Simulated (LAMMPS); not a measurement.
Uniaxial tests with the axis varied; first case: a wire of Si (diamond structure), 30 Å across along [-1-12] of the conventional cell, 3248 atoms, pulled at 1e+09 /s and 300 K to an engineering strain of 0.35.

Method: classical MD, pair style tersoff, file SiCGe.tersoff (SiCGe.tersoff-Si(D)-Ge); code LAMMPS.

| axis | first peak stress | Young's modulus | strain there |
|---|---|---|---|
| -1-12 | 21 GPa | 120 GPa | 0.24 |
| 001 | 17 GPa | 75 GPa | 0.30 |
| 110 | 25 GPa | 130 GPa | 0.29 |

Caution: the potential's cutoff function between first and second neighbours stiffens stretched bonds, which raises strength and failure strain.
